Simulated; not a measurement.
**Alloy series in GaAs**

Base system: GaAs in the zinc blende structure (space group F-43m, No. 216; a = 5.667 Å).

The other end (x = 1) is GaN in the zinc blende structure (space group F-43m, No. 216): 11.37 Å³/atom, gap 2.17 eV; this end may not be an ambient phase.

N replaces a fraction x of As; each row is one arrangement (x, atoms in the cell, starting space group or random), fully relaxed.

All numbers come from DFT with r2SCAN, PAW potentials and a 500 eV plane-wave cutoff, no SOC.

```csv
N fraction x,volume per atom (Å³/atom)
0,22.746
"0.25 (Pmm2, 8 atoms)",19.408
"0.25 (P-4m2, 8 atoms)",19.385
"0.5 (Pmn2_1, 8 atoms)",16.255
"0.667 (P3m1, 6 atoms)",?
"0.75 (P-43m, 8 atoms)",13.825
"0.75 (Cm, 8 atoms)",13.766
1,11.374
```

Task: Fit V(x) = (1 − x) V(0) + x V(1) − b x(1 − x) with the ends held (b = 0 is Vegard's rule) to the rows shown and predict the withheld row.

Result: Least squares on the printed values gives b = 2.70 Å³/atom (largest residual 0.129 Å³/atom); this predicts a volume of 14.560 Å³/atom, against 15.161 Å³/atom from the straight line alone, and the run gives 14.716 Å³/atom, 0.156 higher than the fit.

These are small ordered cells, not random alloys; other orderings at the same x differ. Whether these cells are dynamically stable was not tested. The final runs are not spin-polarised. This is not the structure that GaN has at room temperature and ambient pressure.
